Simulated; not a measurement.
InP in the wurtzite structure (space group P6_3mc, No. 186; a model cell, its experimental status unchecked)

```yaml
crystal:
  lattice:
    - [4.14866, 0.00000, 0.00000]
    - [-2.07433, 3.59284, 0.00000]
    - [0.00000, 0.00000, 6.81004]
  atoms:
    - { symbol: In, position: [0.66667, 0.33333, 0.99989] }
    - { symbol: In, position: [0.33333, 0.66667, 0.49989] }
    - { symbol: P, position: [0.66667, 0.33333, 0.62531] }
    - { symbol: P, position: [0.33333, 0.66667, 0.12531] }
```

All numbers come from PBEsol/PAW, no SOC. Settings: 9×9×5 k-points, 0.05 eV Fermi–Dirac smearing.

The volume per atom is 25.38 Å³ and the density is 4.77 g/cm³. The band gap is 0.64 eV, direct at Γ and the electron mass is 0.050 mₑ along c, 0.055 mₑ across. The total energy is -3132.929 eV/atom (σ→0; compares only within this code and set-up).

Effective masses come from finite differences of ±0.01 Å⁻¹. No phonon test of stability was made. This is not the structure that InP has at room temperature and ambient pressure.
